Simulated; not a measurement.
Starting structure for the (210) surface of zinc-blende GaAs in its 1x1 cell (cut with top plane Ga, bottom plane Ga), relaxed from an ideal cut (the real face may reconstruct), outermost plane spacing 0.64 Å in the ideal cut (one of several cuts of this face), with 1 Ga a cell over the bulk's ratio.

```yaml
crystal:
  lattice:
    - [5.74565, 0.00000, 0.00000]
    - [-2.87283, 6.42384, 0.00000]
    - [0.00000, 0.00000, 28.00000]
  atoms:
    - { symbol: Ga, position: [0.30000, 0.60000, 0.29352] }
    - { symbol: As, position: [0.70000, 0.90000, 0.31646] }
    - { symbol: Ga, position: [0.60000, 0.20000, 0.33940] }
    - { symbol: As, position: [0.00000, 0.50000, 0.36235] }
    - { symbol: Ga, position: [0.90000, 0.80000, 0.38529] }
    - { symbol: As, position: [0.30000, 0.10000, 0.40823] }
    - { symbol: Ga, position: [0.20000, 0.40000, 0.43117] }
    - { symbol: As, position: [0.60000, 0.70000, 0.45412] }
    - { symbol: Ga, position: [0.50000, 0.00000, 0.47706] }
    - { symbol: As, position: [0.90000, 0.30000, 0.50000] }
    - { symbol: Ga, position: [0.80000, 0.60000, 0.52294] }
    - { symbol: As, position: [0.20000, 0.90000, 0.54588] }
    - { symbol: Ga, position: [0.10000, 0.20000, 0.56883] }
    - { symbol: As, position: [0.50000, 0.50000, 0.59177] }
    - { symbol: Ga, position: [0.40000, 0.80000, 0.61471] }
    - { symbol: As, position: [0.80000, 0.10000, 0.63765] }
    - { symbol: Ga, position: [0.70000, 0.40000, 0.66060] }
    - { symbol: As, position: [0.10000, 0.70000, 0.68354] }
    - { symbol: Ga, position: [0.00000, 0.00000, 0.70648] }
```

Computed with PBE (plane waves to 420 eV, PAW).

Set-up: 19 atoms, As9Ga10, 11.6 Å thick at the start; mesh 5x4x1; 0.025 eV smearing; dipole correction on; all atoms relaxed; no symmetry held; spin-polarised from one start with parallel moments (other orders not tried), no spin-orbit, no U.

Problem. Which atoms move most when this structure relaxes, how far, and what energy is gained?

Solution. the energy falls by 1.71 eV; As ended outermost. The run ends with a moment of 0.0 μB a cell, a value that depends on the mesh. Moves over a fifth of the largest (Å, atoms counted from 1):

| atom | Δx | Δy | Δz |
|---|---|---|---|
| Ga1 | 0.82 | -0.45 | 0.69 |
| Ga19 | 0.83 | 0.44 | -0.69 |
| As18 | 0.00 | -0.10 | 0.24 |
| As2 | -0.02 | 0.09 | -0.24 |

Path of the relaxation:

```csv
step,E − E_final (eV)
1,1.711
3,0.528
4,0.394
6,0.254
7,0.164
9,0.021
11,0.005
13,0.000
```
